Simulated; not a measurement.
**MoTe2, response to strain**

The reference is MoTe₂ (space group P6_3/mmc, No. 194; a = 3.4340 Å, c = 13.3294 Å; layered, stacked along the Cartesian z axis). Axes: x lies along a and z along c of the hexagonal cell.

Strains are applied to the cell and any free atomic positions relax.

Method: DFT with PBEsol-D3(BJ), PAW potentials and a 420 eV plane-wave cutoff, scalar-relativistic without spin-orbit coupling.

Notes on the quantities. energy relative to the base: free energy F.

```csv
variant,volume per atom,band gap,electron mass,energy relative to the base
base,22.69 Å³,0.33 eV,–,0 meV/atom
uniaxial strain ε_xx = −3.00 %,22.01 Å³,0.11 eV,"0.29 mₑ along x, 0.51 mₑ along y, 0.31 mₑ along z (off the special points)",+11 meV/atom
uniaxial strain ε_xx = −2.40 %,22.14 Å³,0.21 eV,"0.29 mₑ along x, 0.51 mₑ along y, 0.32 mₑ along z (off the special points)",+6.9 meV/atom
uniaxial strain ε_xx = −1.80 %,22.28 Å³,0.27 eV,"0.30 mₑ along x, 0.52 mₑ along y, 0.33 mₑ along z (off the special points)",+3.8 meV/atom
```

Spin-orbit coupling, missing from the scalar runs, can matter with Te. Masses are band curvatures over ±0.01 Å⁻¹ around the edge. No phonon test of stability was made. A zero or small gap of MoTe2 under uniaxial strain ε_xx = −3.00 %, MoTe2 under uniaxial strain ε_xx = −2.40 % and MoTe2 under uniaxial strain ε_xx = −1.80 % can be the functional's error rather than a property of the material. Labels are those of the standard path for the cell's own space group.
